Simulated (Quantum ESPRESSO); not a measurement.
# Convergence series on CsPbBr₃ (Amm2, 10 atoms in the cell)

```
CELL_PARAMETERS angstrom
      6.03737     0.00000     0.00000
      0.00000     5.81292     5.80757
      0.00000    -5.81292     5.80757
ATOMIC_POSITIONS crystal
  Cs 0.50000 0.49435 0.49435
  Cs 0.50000 0.99685 0.99685
  Pb 0.00000 0.99277 0.49169
  Pb 0.00000 0.49169 0.99277
  Br 0.00000 0.18014 0.80542
  Br 0.00000 0.80542 0.18014
  Br 0.50000 0.48619 0.99301
  Br 0.50000 0.99301 0.48619
  Br 0.00000 0.30648 0.30648
  Br 0.00000 0.68111 0.68111
```

Method: PBEsol, PseudoDojo standard norm-conserving (PBESOL) pseudopotentials (plane waves; Quantum ESPRESSO).

The starting cell comes from a database of computed structures (which also holds hypothetical and non-ambient phases and stackings), without a prior relaxation at this level. Spin-orbit coupling is off.

Held fixed: ecutwfc = 65 Ry; occupations = fixed; potentials = {Cs: Cs.upf, Pb: Pb.upf, Br: Br.upf}; K_POINTS = automatic 5 4 4 0 0 0; nbnd = 50; mixing_beta = 0.3.

ΔF is the free energy per atom less that of the last row (7.3e-14 Ry).

The series runs over conv_thr = 0.0073 Ry; 0.00073 Ry; 7.3e-05 Ry; 7.3e-06 Ry; 7.3e-07 Ry; 7.3e-08 Ry; 7.3e-10 Ry; 1e-10 Ry; 7.3e-12 Ry; 7.3e-14 Ry.

Question: From which setting on does the gap on the mesh stay within 0.02 eV of the last one?

Answer: From conv_thr = 0.00073 Ry on; the one before it is off by 0.035 eV. The value it settles on is 2.206 eV on this k-point mesh, which misses the band edges, so it is not the converged gap at this level of theory.

```tsv
conv_thr	ΔF (meV/atom)	pressure (GPa)	largest force (eV/Å)	gap on the mesh (eV)	iterations
0.0073 Ry	1.13	-1.03	0.037	2.170	3
0.00073 Ry	0.31	-0.67	0.032	2.217	4
7.3e-05 Ry	0.03	-0.79	0.014	2.205	5
7.3e-06 Ry	0.00	-0.79	0.014	2.207	7
7.3e-07 Ry	0.00	-0.80	0.014	2.206	8
7.3e-08 Ry	0.00	-0.80	0.014	2.206	9
7.3e-10 Ry	0.00	-0.80	0.014	2.206	11
1e-10 Ry	0.00	-0.80	0.014	2.206	12
7.3e-12 Ry	0.00	-0.80	0.014	2.206	13
7.3e-14 Ry	0.00	-0.80	0.014	2.206	16
```

The gap is read on the k-point mesh of the run. With 5 unshifted points along the first axis, the mesh misses (1/2, 0, 0), where the band edges of this perovskite are expected (the cubic R point folds there), so the gap over the whole zone at this level is smaller than the values listed.
